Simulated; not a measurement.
# Amorphous Ge24Te24

It comes from a melt-quench run on a machine-learned potential (CHGNet), relaxed afterwards by DFT. The hot cell started wider than the set density and was brought back towards it in steps. It is the lowest in DFT energy of 4 quenches. It is a model cell: composition and starting density were chosen by hand, and all elements were melted together. The geometry includes D3(BJ) dispersion.

Method: PBE-D3(BJ), scalar-relativistic without spin-orbit coupling, PAW (unnamed code default set, large-core Te) (plane waves to 420 eV). Geometry, pressure, stress and energy are those of the PBE run. Its sampling: a 2×2×2 Γ-centred mesh; Fermi-Dirac width 0.05 eV; no spin polarisation. The levels at the Fermi energy are partly filled. A closed spacing in one fast-quenched cell at PBE doesn't show the material to be a metal.

* **Number of atoms in the cell**: 48
* **Density (volume relaxed, with D3(BJ))**: 5.90 g/cm³
* **Volume per atom**: 28.16 Å^3
* **Pressure on a 2×2×2 Γ-centred mesh**: 0.47 GPa
* **Largest force and stress component on that mesh (the relaxation ran on one k-point at (1/4, 1/4, 1/4))**: 0.27 eV/Å and 0.8 GPa
* **Energy relative to rhombohedral GeTe (lowest mix at this level among the phases computed, not always the ambient ones)**: 0.173 eV/atom
* **Gap on a 2×2×2 Γ-centred mesh (PBE)**: within the smearing (under twice its width)

Neighbours within Ge-Ge 2.85 Å, Ge-Te 3.12 Å, Te-Te 3.31 Å count as bonded.

| Property | Value |
|---|---|
| Mean coordination of Ge | 3.71 (12 with 3, 8 with 4, 3 with 5, 1 with 6) |
| Mean coordination of Te | 3.21 (4 with 2, 12 with 3, 7 with 4, 1 with 5) |
| Mean Ge-Te bond | 2.821 Å (spread 0.103 Å, 71 counted) |
| Mean Ge-Ge bond | 2.602 Å (spread 0.069 Å, 9 counted) |

Its density started from a set value of 5.64 g/cm³. Cooling (nominally 42 K/ps over its main leg) ran many orders faster than in experiment, which tends to leave more defects and strain. Values belong to this one cell and scatter from quench to quench. Volume and shape were free in the relaxation. Stress components on the final sampling reach 0.8 GPa. On a 2×2×2 Γ-centred mesh force components of up to 0.27 eV/Å stay, since the relaxation ran on one k-point at (1/4, 1/4, 1/4).
